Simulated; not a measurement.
Take ZnS in the wurtzite structure (space group P6_3mc, No. 186) as the base.

```yaml
crystal:
  lattice:
    - [3.84511, 0.00000, 0.00000]
    - [-1.92255, 3.32996, 0.00000]
    - [0.00000, 0.00000, 6.30566]
  atoms:
    - { symbol: Zn, position: [0.66667, 0.33333, 0.99985] }
    - { symbol: Zn, position: [0.33333, 0.66667, 0.49985] }
    - { symbol: S, position: [0.66667, 0.33333, 0.62535] }
    - { symbol: S, position: [0.33333, 0.66667, 0.12535] }
```

Cartesian axes are those of the cell as printed.

Computed with Kohn–Sham DFT with the PBE functional, run with PAW and 420 eV plane waves, spin-orbit coupling left out.

Before the change:

```
Item        Result
--------  --------
Pressure  0.00 GPa
```

The change: the cell is compressed by 0.68 % along y with no lateral relaxation, atoms relaxed at fixed cell.

### Question
Predict the new hole mass.

### Answer
The hole mass comes out as 0.17 mₑ along y, 1.6 mₑ across (at Γ).

### Question
What does the calculation give for the energy relative to the base after the change?

### Answer
The energy increases by 0.3 meV/atom.

### Question
Estimate the effect on the pressure.

### Answer
The pressure (mean of the normal stresses, compression positive) goes from zero to 0.47 GPa.

The levels and masses belong to the bands next to the band gap. The cells carry an imposed strain or load. Effective masses come from finite differences of ±0.01 Å⁻¹. No phonon test of stability was made.
